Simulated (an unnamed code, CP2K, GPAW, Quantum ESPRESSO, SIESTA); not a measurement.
Code comparison for Sb2Te3 (P1, 5 atoms in the cell)

Self-consistent single point, at a second geometry (atoms moved at random). First geometry:

```
Sb2Te3
1.0
    2.11516     1.22119    10.41134
   -2.11516     1.22119    10.41134
    0.00000    -2.44238    10.41134
Sb Te
2 3
Direct
  0.60420   0.60420   0.60420
  0.39580   0.39580   0.39580
  0.78254   0.78254   0.78254
  0.21746   0.21746   0.21746
  0.00000   0.00000   0.00000
```

Second geometry:
```
CELL_PARAMETERS angstrom
      2.11516     1.22119    10.41134
     -2.11516     1.22119    10.41134
      0.00000    -2.44238    10.41134
ATOMIC_POSITIONS crystal
  Sb 0.59756 0.60498 0.60963
  Sb 0.40131 0.38722 0.39782
  Te 0.78953 0.77854 0.78166
  Te 0.22222 0.21578 0.21324
  Te 0.98937 0.01347 0.99764
```

Shared settings, as the unnamed code writes them: kpoints.mp_grid.grid = 4 4 4; scf.occupations.method = gaussian; scf.occupations.width = 0.05 eV. Potentials and cutoffs stand in the table.

```
code                                                                                                                                model  ΔF from the first geometry (meV/atom)  pressure (GPa)  largest force (eV/Å)  gap on the mesh (eV)       cutoff
----------------  -----------------------------------------------------------------------------------------------------------------------  -------------------------------------  --------------  --------------------  --------------------  -----------
Quantum ESPRESSO                                                                          PBE, PSlibrary ultrasoft (PBE) pseudopotentials                                    0.2            3.10                 0.393                 0.270        40 Ry
GPAW                                                                                         PBE, GPAW PAW datasets PBE (gpaw-data 1.0.1)                                    0.5            2.82                 0.346                 0.267       600 eV
unnamed                                                                                                            PBE, default PAW files                                    0.3            3.12                 0.378                 0.274       420 eV
SIESTA            GGA PBE, numerical atomic orbitals TZP, PseudoDojo PBE standard norm-conserving potentials (rewritten from UPF to PSML)                                   -3.1            3.75                 0.904                 0.295  grid 350 Ry
CP2K                                                              PBE, GPW, DZVP-MOLOPT-SR-GTH basis, GTH-PBE potentials (GTH_POTENTIALS)                                   -0.7            4.14                 0.528                 0.263  grid 400 Ry
```

Size of the force on each atom (eV/Å): Sizes of forces hide their directions.

```json
[
 {"code": "Quantum ESPRESSO", "Sb1": "0.138", "Sb2": "0.139", "Te3": "0.253", "Te4": "0.393", "Te5": "0.282"},
 {"code": "GPAW", "Sb1": "0.114", "Sb2": "0.152", "Te3": "0.208", "Te4": "0.346", "Te5": "0.275"},
 {"code": "unnamed code", "Sb1": "0.116", "Sb2": "0.156", "Te3": "0.239", "Te4": "0.378", "Te5": "0.279"},
 {"code": "SIESTA", "Sb1": "0.326", "Sb2": "0.181", "Te3": "0.757", "Te4": "0.904", "Te5": "0.331"},
 {"code": "CP2K", "Sb1": "0.164", "Sb2": "0.135", "Te3": "0.389", "Te4": "0.528", "Te5": "0.291"}
]
```

Gaps are read on the mesh.

On the unnamed code's run: spin-orbit coupling is off.

The spread over the programs that give each value: ΔF from the first geometry within 3.6 meV/atom; pressure within 1.32 GPa; largest force within 0.558 eV/Å; gap on the mesh within 0.032 eV.

SIESTA and CP2K use small atom-centred bases, whose incompleteness enters pressures, forces and empty levels differently from a plane-wave cutoff. The unnamed code's pressure is given at a fixed set of plane waves, as the other plane-wave codes print theirs. In the pressure, CP2K (by 1.04) lies more than 1 GPa from the median of the plane-wave programs. In the force vectors, SIESTA (by 0.544) and CP2K (by 0.159) lie more than 0.08 eV/Å from the median of the plane-wave programs.

The starting cell comes from a database of computed structures (which also holds hypothetical and non-ambient phases and stackings), without a prior relaxation at this level. Its lattice was rescaled by a random factor within 2.5 % of one. For this run, on top of that: atoms moved at random.

Keys are those of the unnamed code.
